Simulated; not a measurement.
# Pressure series in Zn

Start from Zn in the hcp (Mg type) structure (space group P6_3/mmc, No. 194; a = 2.636 Å, c = 4.657 Å).

Cell and atoms are relaxed at each pressure.

Computed with plane-wave PAW DFT at the PBEsol level (unnamed code 420 eV), no spin-orbit coupling.

| P (GPa) | V (Å³/atom) |
|---|---|
| -2.00 | 14.373 |
| -0.99 | 14.177 |
| 0.90 | 13.873 |
| 2.10 | 13.702 |
| 4.50 | 13.397 |
| 9.01 | 12.918 |
| 15.00 | 12.410 |
| 22.51 | 11.901 |
| 30.00 | 11.488 |

Fit a third-order Birch–Murnaghan equation of state.

Least squares on P(V) = (3B₀/2)[(V₀/V)^(7/3) − (V₀/V)^(5/3)]·[1 + (3/4)(B₀′ − 4)((V₀/V)^(2/3) − 1)] gives V₀ = 14.02 Å³/atom, B₀ = 89 GPa and B₀′ = 5.3.

Load acts through the strain it causes; cell and atoms are relaxed under it. No phonon test of stability was made. No other phases were tried under pressure.
